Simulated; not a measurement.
## CeO2 with two functionals, 6 layers

The parent structure is CeO2 in the fluorite structure (space group Fm-3m, No. 225; a = 5.464 Å). Axes: x, y, z lie along the cube axes.

(Cell as relaxed with PBE.)

Levels (PAW, earlier PAW set): PBE (420 eV, scalar-relativistic without spin-orbit coupling); r2SCAN (500 eV, no SOC).

Each level relaxes its own structure.

| base | PBE | r2SCAN |
|---|---|---|
| volume per atom | 13.60 Å³ | 13.40 Å³ |
| lattice parameter a | 5.464 Å | 5.438 Å |
| band gap | 1.87 eV | 2.16 eV |

Perturbation: a free-standing slab of 6 layers (18 atoms, 3 a layer) is cut normal to [111], with 15 Å of vacuum and the in-plane cell held at bulk.

| quantity | PBE | r2SCAN |
|---|---|---|
| smallest direct gap | 1.88 eV | ___ |
| band gap | 1.83 eV | ___ |
| shift of the gap caused by the change | -0.04 eV | ___ |

**Question.** Given the PBE results, estimate those of r2SCAN.

**Answer.** 
- smallest direct gap, r2SCAN: 2.17 eV
- band gap, r2SCAN: 2.12 eV
- shift of the gap caused by the change, r2SCAN: -0.04 eV

PBE's smallest direct gap lies 0.29 eV below r2SCAN's; PBE's band gap lies 0.29 eV below r2SCAN's; the two agree on the shift of the gap caused by the change. Neither level is exact; r2SCAN is the comparison here, not a measurement.

No phonon test of stability was made. Starting moments died away, wholly or in part, for the base; another magnetic solution may exist. All final runs are without spin polarisation.
